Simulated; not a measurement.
Starting structure for the (31-42) surface of hcp Os in its 1x1 cell, outermost plane spacing 0.21 Å in the ideal cut.

```xyz
34
Lattice="6.4536 0.0000 0.0000 -0.5990 6.9912 0.0000 0.0000 0.0000 26.5000" Properties=species:S:1:pos:R:3 pbc="T T T"
Os     2.4837     5.7607     8.0815
Os    -0.1554     5.2685     8.2925
Os     1.3195     0.7886     8.7144
Os     5.1341     0.2964     8.9254
Os     6.0100     2.8077     9.3473
Os     3.3709     2.3155     9.5582
Os     4.2469     4.8267     9.9802
Os     1.6078     4.3345    10.1911
Os     2.4837     6.8458    10.6130
Os    -0.1554     6.3536    10.8240
Os     1.3195     1.8737    11.2459
Os     5.1341     1.3815    11.4569
Os     6.0100     3.8927    11.8788
Os     3.3709     3.4005    12.0897
Os     4.2469     5.9118    12.5116
Os     1.6078     5.4196    12.7226
Os     3.0827     0.9397    13.1445
Os     0.4436     0.4475    13.3555
Os     1.3195     2.9587    13.7774
Os     5.1341     2.4665    13.9884
Os     6.0100     4.9778    14.4103
Os     3.3709     4.4856    14.6212
Os     4.8458     0.0057    15.0431
Os     1.6078     6.5047    15.2541
Os     3.0827     2.0247    15.6760
Os     0.4436     1.5325    15.8870
Os     1.3195     4.0438    16.3089
Os     5.1341     3.5516    16.5198
Os    -0.4436     6.0628    16.9418
Os     3.3709     5.5707    17.1527
Os     4.8458     1.0907    17.5746
Os     2.2067     0.5985    17.7856
Os     3.0827     3.1098    18.2075
Os     0.4436     2.6176    18.4185
```

Level of theory: PBE (plane waves to 420 eV, PAW).

Model: 34-atom slab, 10.3 Å thick at the start (thin: gaps and levels are the slab's own), 6x6x1 mesh, Fermi-Dirac 0.1 eV, dipole correction, all atoms relaxed; held to the start's symmetry, so lower structures may exist; no spin, no spin-orbit, no U.

Q: Which atoms move most when this structure relaxes, how far, and what energy is gained?

A: the energy falls by 1.16 eV. Moves over a fifth of the largest (Å, atoms counted from 1):

| atom | Δx | Δy | Δz |
|---|---|---|---|
| Os1 | -0.05 | 0.10 | 0.15 |
| Os34 | 0.05 | -0.10 | -0.15 |
| Os2 | 0.03 | 0.00 | 0.15 |
| Os33 | -0.03 | 0.00 | -0.15 |
| Os3 | -0.02 | -0.04 | 0.12 |
| Os32 | 0.02 | 0.04 | -0.12 |
| Os4 | 0.04 | -0.03 | 0.05 |
| Os31 | -0.04 | 0.03 | -0.05 |
| Os8 | 0.04 | 0.00 | -0.05 |
| Os27 | -0.04 | 0.00 | 0.05 |
| Os5 | -0.01 | -0.04 | 0.03 |
| Os6 | 0.03 | 0.00 | 0.05 |
| Os29 | -0.03 | 0.00 | -0.05 |
| Os30 | 0.01 | 0.04 | -0.03 |
| Os11 | -0.01 | 0.04 | -0.02 |
| Os24 | 0.01 | -0.04 | 0.02 |

Path of the relaxation:

```csv
step,E − E_final (eV),largest force component (eV/Å)
1,1.157,2.100
2,0.285,1.281
3,0.038,0.187
4,0.006,0.094
5,0.002,0.064
6,0.000,0.027
7,0.000,0.014
```
